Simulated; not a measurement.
```xyz
5
Lattice="3.2058 0.0000 0.0000 -1.6029 2.7763 0.0000 0.0000 0.0000 24.4900" Properties=species:S:1:pos:R:3 pbc="T T T"
B      0.0000     1.8509     9.0869
P      1.6029     0.9254     9.1058
S      0.0000     0.0000    12.2971
W      0.0000     1.8509    13.8552
S      0.0000     0.0000    15.4151
```

Methods: PBE+D3(BJ) (plane waves to 420 eV, PAW); PBE+D3(BJ) with spin-orbit coupling (plane waves to 420 eV, PAW); HSE06 (plane waves to 420 eV, PAW). Geometries and values that name no level are of the first. Values not marked SOC have no spin–orbit coupling. Its k-point mesh 12×12×1, Fermi–Dirac width 0.01 eV. HSE06 ran on meshes of its own (9×9×1); its edges and gaps are taken over the mesh and over extra points off it, mostly where PBE has its edges. A dipole correction is on.

### Question
Name the layers and their stacking, and give its binding, gap and band alignment.

### Answer
WS2 (1×1) on BP-ML (1×1), started at antiparallel, shifted by (2/3,1/3) (WS2 trigonal-prismatic (1H); BP-ML is planar boron phosphide; facing atoms over hollows or bridges; BP-ML a predicted or substrate-bound sheet, here free; layers strained to one cell).
* **step of the vacuum level across the stack (top less bottom)**: +0.23 eV
* **in-plane strain of WS2 against the same sheet relaxed alone**: +1.5 %
* **interaction energy of the frozen layers**: -25.8 meV/Å²
* **interaction energy without the D3 term at this geometry**: +4.8 meV/Å²
* **PBE gap over the mesh and listed points off it**: 0.85 eV, direct
* **valence and conduction edges under the vacuum level of the lower face**: 5.15 and 4.30 eV
* **HSE06 gap at the same geometry**: 1.30 eV
* **PBE+SOC gap at the same geometry**: 0.78 eV
* **valence and conduction offsets, upper less lower, from the shift of the potential inside the sheets**: -0.32 and +0.44 eV
* **pair of offsets from the separate layers' vacuum levels**: -0.59 and +0.18 eV
* **alignment**: type I (straddling)
